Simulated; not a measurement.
The parent structure is Lu in the hcp (Mg type) structure (space group P6_3/mmc, No. 194; a = 3.4450 Å, c = 5.3487 Å).

Now apply this change: every Lu is replaced by Gd; the structure is relaxed again.

Levels (PAW, earlier PAW set): PBEsol (420 eV, scalar-relativistic without spin-orbit coupling); r2SCAN (500 eV, no spin-orbit coupling).

The geometry is relaxed with PBEsol.

```
Quantity                            Value
--------------------------  -------------
PBEsol pressure                   0.0 GPa
PBEsol largest site moment        7.33 μB
PBEsol magnetic state       ferromagnetic
```

### Question
Predict the pressure, largest site moment and magnetic state from r2SCAN.

### Answer
The pressure goes from zero to 3.3 GPa; the largest site moment increases by 0.22 μB, from 7.33 μB to 7.55 μB; the magnetic state remains ferromagnetic.

Other magnetic orders, which the real material may have, were not ruled out. The state of the 4f shell was not checked for lower solutions. Single points use the geometry relaxed with PBEsol. Their cutoffs differ, which shifts pressures a little. Whether these cells are dynamically stable was not tested.
